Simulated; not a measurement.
A self-consistent single point of Al2O3 (C2/m, 10 atoms in the cell) with the unnamed code.

Method of the run: r2SCAN, default PAW files made with PBE (plane waves; the unnamed code).

```yaml
crystal:
  lattice:
    - [5.89750, -1.45500, 0.00000]
    - [5.89750, 1.45500, 0.00000]
    - [-1.33984, 0.00000, 5.45898]
  atoms:
    - { symbol: O, position: [0.16268, 0.16268, 0.12276] }
    - { symbol: O, position: [0.83732, 0.83732, 0.87724] }
    - { symbol: O, position: [0.48945, 0.48945, 0.26127] }
    - { symbol: O, position: [0.51055, 0.51055, 0.73873] }
    - { symbol: O, position: [0.82995, 0.82995, 0.43863] }
    - { symbol: O, position: [0.17005, 0.17005, 0.56137] }
    - { symbol: Al, position: [0.10134, 0.10134, 0.79440] }
    - { symbol: Al, position: [0.89866, 0.89866, 0.20560] }
    - { symbol: Al, position: [0.35235, 0.35235, 0.68739] }
    - { symbol: Al, position: [0.64765, 0.64765, 0.31261] }
```

Reference input (self-consistent single point, DFT, r2SCAN, plane waves, default PAW files made with PBE): basis.ecutwfc = 500 eV; kpoints.mp_grid.grid = 7 7 4; kpoints.mp_grid.shift = 0.5 0.5 0.5; hamiltonian.xc = r2scan; hamiltonian.pseudopotentials = {kind: paw} (the program's default PAW files); scf.occupations.method = cold; scf.occupations.width = 0.136 eV. This run's input differs from it in these lines:

Unnamed-code input:
```diff
@@ -18,3 +18,3 @@
 basis:
-  ecutwfc: 500.0
+  ecutwfc: 300.0
 kpoints:
```

Output, abridged:

```
SCF iter   1: F=—  HF=-5586.999887 eV  |F-HF|=—  |Δ(HF+E_count)|=         —  Δρ=2.07e-2  dr2=8.98e-2  dr2_τ=6.12e-1  ethr=1.77e-3  ⟨swp⟩=8.0  Hψ=10233  notcnv=0  defer=15
all-band conjugate gradients solve this SCF's bands
preconditioner: auto → Resta (q_TF=auto, 2.441 Å⁻¹)
SCF iter   2: F=—  HF=-5587.421601 eV  |F-HF|=—  |Δ(HF+E_count)|=   4.22e-1  S|Δr|=    0.00e0  Δρ=1.12e-2  dr2=4.52e-2  dr2_τ=9.85e-3  ethr=1.87e-4  ⟨swp⟩=2.0  Hψ=3721  notcnv=0  defer=199
   [... lines left out ...]
SCF iter   6: F=—  HF=-5587.415139 eV  |F-HF|=—  |Δ(HF+E_count)|=   3.06e-6  S|Δr|=    0.00e0  Δρ=6.85e-5  dr2=3.93e-6  dr2_τ=3.00e-7  ethr=4.47e-8  ⟨swp⟩=2.3  Hψ=2786  notcnv=0  defer=199
SCF iter   7: F=—  HF=-5587.415138 eV  |F-HF|=—  |Δ(HF+E_count)|=   9.40e-7  S|Δr|=    0.00e0  Δρ=2.19e-5  dr2=4.17e-7  dr2_τ=2.74e-8  ethr=8.19e-9  ⟨swp⟩=2.2  Hψ=2687  notcnv=0  defer=199
SCF iter   8: F=-5587.415138 eV  HF=-5587.415138 eV  |F-HF|=2.52e-9  |Δ(HF+E_count)|=   7.67e-8  S|Δr|=    0.00e0  Δρ=3.84e-6  dr2=1.13e-8  dr2_τ=8.21e-10  ethr=2.08e-10  ⟨swp⟩=10.7  Hψ=8386  notcnv=0
SCF 1 converged in 8 iterations: F = -5587.415138 eV  dr2 = 1.13e-8
Stability not checked (fill_not_monotonic)
Free energy (F): -5587.415138 eV
Internal energy: -5587.415138 eV  (E = F + TS)
E sigma→0 (E₀):  -5587.415138 eV
Fermi energy:    9.280224 eV
--- Forces (eV/Å), atoms counted from 1 ---
  atom   1  O      0.10254517     0.00000000    -1.85062493
  atom   2  O     -0.10254517     0.00000000     1.85062493
  atom   3  O     -0.59683559     0.00000000    -0.89574100
  atom   4  O      0.59683559     0.00000000     0.89574100
  atom   5  O     -1.36465419     0.00000000     0.80425910
   [... lines left out ...]
  atom  10  Al     0.78422709     0.00000000     1.40762500
--- Stress (GPa, compression-positive) ---
        1.718125       0.000000      -8.923823
        0.000000      -2.648986       0.000000
       -8.924317       0.000000       3.787405
  P = ⅓ Tr σ = 0.9522 GPa (9.522 kbar)
  The stress holds the Pulay correction. Without it, at fixed plane waves, as pw.x and ABINIT print it: P = -25.0513 GPa
```

The run converged in 8 iterations. Against the reference run the free energy goes up by 247 meV/atom, the pressure goes from 1.35 to 0.95 GPa, the largest force goes from 2.246 to 2.302 eV/Å and the gap on the mesh goes from 5.592 to 5.530 eV.

The starting cell comes from a database of published, mostly measured structures (it also holds non-ambient and calculated ones), without a prior relaxation at this level. Forces in this geometry exceed 1 eV/Å. The unnamed code's pressure includes its estimate of the finite-basis (Pulay) stress. Without the estimate this run gives -25.05 GPa. The cutoff lies below the one recommended for these files. The shifted mesh does not hold Γ, so a gap read on it misses any band edge there.
